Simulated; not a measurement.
## The (11-20) surface of corundum in its 1x1 cell (cut with top plane 3 O, bottom plane 3 O), outermost plane spacing 0.20 Å in the ideal cut

Level of theory: PBE (plane waves to 420 eV, PAW).

Model: 50-atom slab, Al20O30, 11.5 Å thick at the start, 5x4x1 mesh, Fermi-Dirac 0.025 eV, dipole correction, all atoms relaxed; start symmetry kept, larger cells not searched; no spin, no spin-orbit, no U.

```json
{
 "surface energy (mean of both faces)": "1.90 J/m^2",
 "surface_energy_before_relaxation": "2.62 J/m²",
 "ionisation potential (bulk valence edge below the top vacuum level)": "8.38 eV",
 "electron affinity (the ionisation potential less the bulk band gap)": "2.53 eV",
 "gap_of_the_slab_on_its_k_mesh": "3.30 eV",
 "highest_filled_level_below_the_top_vacuum_level": "6.94 eV",
 "energy_released_by_relaxation": "3.26 eV",
 "cost": "very roughly 14 core-minutes"
}
```
